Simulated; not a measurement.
**BAs: strain along the normal**

BAs (zinc blende, F-43m, 13.904 Å³/atom at rest) under an equal strain ε in the (111) plane with the normal axis free, as in a coherent film. PBE in a plane-wave DFT program (PAW, default set), 420 eV, 12×12×12 Γ-centred mesh, Fermi-Dirac smearing 0.05 eV; ions are relaxed within the symmetry of each cell.

Here s stands for strain and y for normal strain.

| strain (%) | normal strain (%) |
|---|---|
| -1.25 | 0.28 |
| -0.83 | 0.18 |
| -0.42 | 0.09 |
| 0.00 | 0.00 |
| 0.42 | -0.09 |
| 0.83 | -0.17 |
| 1.25 | -0.26 |
| 2.50 | ? |

The 7 complete rows are fitted with a straight line, y against s. Means: s 0, y 0.004. About the means, the sum of products is -1.0411 and the sum of squares of s is 4.8556; the slope is their ratio. Least squares gives y = 0.004 - 0.2144·s. Residuals (row less fit): 0.008, -0.002, -0.004, -0.004, -0.004, 0.004, 0.004; standard error 0.005 (degrees of freedom: 5). The slope, -0.21, is the elastic response of the normal axis.

Q: Predict the withheld y at s = 2.50 from the fit, and compare with the calculation.

A: y = 0.004 - 0.2144 × 2.50 = -0.532%. The calculation gives -0.50%, 0.032% above the prediction (4.1 % of the range of y in the table, this row included). The row lies outside the fitted rows, so this is an extrapolation. The residuals of the fitted rows are small but not only rounding: they are positive at both ends and negative in the middle, a first sign of curvature.

One order more, fitted to all 13 runs of the series, follows each within 0.01, so the miss is the next term of a smooth law. Rows are the converged runs of the series near zero and its far end; series whose fitted rows scatter by over a few per cent of the range, as at a crossing or softening among them, aren't shown in this form. Most that stay on the fit to the last digits aren't either.
